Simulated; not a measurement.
Structures of equal composition on the (112) surface of diamond: 1 pair of surface atoms bonded, H on 5 of 6 dangling bonds, none on a paired C at depth 0.0 Å; 1 pair of surface atoms bonded, H on 5 of 6 dangling bonds, none on a one-bond C at depth 0.7 Å. Bonded pairs and H are counted per 2x1 cell, the cell that was computed. The slabs share one bottom face, and each structure is named by its start. These are constructed structures in small cells; real faces may alloy, dewet or reconstruct in larger ones, and not all known structures of the face are among them. Slabs of about 12 Å, Fermi-Dirac smearing of 0.025 eV. Bottom of the slabs: built like the top, H on every dangling bond, free. Relaxed from the named starts with such symmetry as they have, on meshes of like density; energies extrapolated to zero smearing; spin only where a row says so; no spin-orbit coupling, no U. Brackets mark spin-polarised runs, whose order is one that fits the cell. Where a second, spin-polarised start was run, the lower counts.

Computed with PBE (plane waves to 420 eV, PAW).

**Question.** Rank these by energy per 1x1 cell (lowest first), as PBE gives it.

**Answer.** 1 pair of surface atoms bonded, H on 5 of 6 dangling bonds, none on a one-bond C at depth 0.7 Å (0.000 eV [spin, 1.0 μB a 2x1 cell]), 1 pair of surface atoms bonded, H on 5 of 6 dangling bonds, none on a paired C at depth 0.0 Å (0.101 eV [spin, 1.0 μB a 2x1 cell])
